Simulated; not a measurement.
GaSe in the beta-GaS type structure (space group P6_3/mmc, No. 194; layered, stacked along the Cartesian z axis)

Space group P6₃/mmc (No. 194); a = 3.7530 Å, b = 3.7530 Å, c = 16.1176 Å, α = 90.00°, β = 90.00°, γ = 120.00°

| atom | site | symmetry | x | y | z |
|---|---|---|---|---|---|
| Ga | 4f | 3m. | 0.3333 | 0.6667 | 0.1746 |
| Se | 4f | 3m. | 0.6667 | 0.3333 | 0.1027 |

All numbers come from r2SCAN+rVV10, spin-orbit coupling left out, earlier PAW set. k-mesh 10×10×2 (Γ-centred); smearing 0.05 eV (Fermi–Dirac).

The volume per atom is 24.57 Å³ and the density comes out as 5.02 g/cm³. The band gap is 1.47 eV, direct at Γ. The electron mass comes out as 0.15 mₑ along c, 0.14 mₑ across and the hole mass is 0.12 mₑ along c, 1.8 mₑ across. The lowest conduction-band minima above the VBM is Γ 1.47 eV; M (1/2, 0, 0) 1.49 eV; K (1/3, 1/3, 0) 1.70 eV and the total energy comes out as -4633.645 eV/atom (σ→0; compares only within this code and set-up).

Masses are band curvatures over ±0.01 Å⁻¹ around the edge. Stability against distortions was not tested.
